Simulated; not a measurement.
Start of a relaxation of a one-dimensional P body, 2 atoms a period:

```
CELL_PARAMETERS angstrom
     12.50000     0.00000     0.00000
      0.00000    11.00000     0.00000
      0.00000     0.00000     2.98818
ATOMIC_POSITIONS crystal
  P  0.44985 0.50000 0.00000
  P  0.55015 0.50000 0.50000
```

Method: PBE (plane waves to 420 eV, PAW). Mesh 1×1×102. No spin polarisation. Isolated but for its images some 11 Å away. A hypothetical model. Fermi–Dirac width 0.02 eV. Atoms and the period are free within the symmetry of the start, which keeps all P–P bonds along the zigzag chain equal. Pairing of the atoms (a Peierls distortion) is not tested, so the end need not be a minimum.

Problem. What does it relax into within this symmetry, and how much energy is released?

Solution. The free energy falls by 0.644 eV a period.

```
CELL_PARAMETERS angstrom
     12.50000     0.00000     0.00000
      0.00000    11.00000     0.00000
      0.00000     0.00000     3.14563
ATOMIC_POSITIONS crystal
  P  0.44280 0.50000 0.00000
  P  0.55720 0.50000 0.50000
```
